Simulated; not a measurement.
Ge (diamond structure), cut as (100) film, 8 layers, dihydride; geometry relaxed with PBE. The in-plane lattice is held at the bulk value. With PBE run with an electronic-structure code the gap on the k-mesh of the run is 1.08 eV. k-points: Γ-centred 7×7×1 mesh; occupations: Fermi-Dirac, 0.020 eV; spin polarisation not allowed. Spin-orbit coupling is left out.

**Question.** What gap does HSE06 run with an electronic-structure code give on the same geometry and mesh?

**Answer.** 1.72 eV, wider by 0.64 eV.
